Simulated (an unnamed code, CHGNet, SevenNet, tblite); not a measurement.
**Ladder of methods for the elastic constant C12 of cubic perovskite KZnF₃**

Reference value: 52.7 ± 0.5 GPa (measured, temperature not stated, no zero-point or thermal correction; as tabulated in Vaitheeswaran et al. (2016), arXiv:1609.00541).

What do GFN1-xTB, CHGNet 0.3.0, SevenNet-0, SevenNet-l3i5, LDA, PBE, PBEsol, r²SCAN, HSE06, PBE0 give, and how far is each from the reference?


```csv
level (code),value (GPa),cell (Å³/atom),difference (%)
GFN1-xTB (tblite),29.5,9.53,-44
CHGNet 0.3.0,46.4,14.12,-12.0
SevenNet-0,45.1,14.04,-14.4
SevenNet-l3i5,45.7,14.06,-13.3
LDA (unnamed code),61.5,12.54,+16.7
PBE (unnamed code),47.1,14.06,-10.6
PBEsol (unnamed code),52.0,13.31,-1.3
r²SCAN (unnamed code),54.8,13.25,+4.0
HSE06 (unnamed code),51.0,13.57,-3.2
PBE0 (unnamed code),51.1,13.55,-3.0
```

The reference's temperature isn't stated, so close values are not ranked against it. Off by more than 25 %, or 35 % on the side where a correction would as a rule narrow the miss (bounds picked here): GFN1-xTB (-44 %).

The measured value isn't corrected to a static lattice, so vibrations enter the comparison.  GFN1-xTB: the relaxed volume lies over a fifth from the starting cell. GFN1-xTB: the method was fitted mainly to molecules. GFN1-xTB: the run uses a supercell at the zone centre in place of a k mesh. Each level is taken at its own relaxed cell. Cutoffs differ between the levels. The unnamed code's density-functional and Hartree–Fock values are scalar-relativistic unless marked +SOC, with PAW data made under PBE.

Machine-learned potentials (CHGNet 0.3.0, SevenNet-0, SevenNet-l3i5) are trained on DFT data: a solid inside that data is no test of them.

Differences are worked out from the printed values.

The unnamed code is a first-principles code.
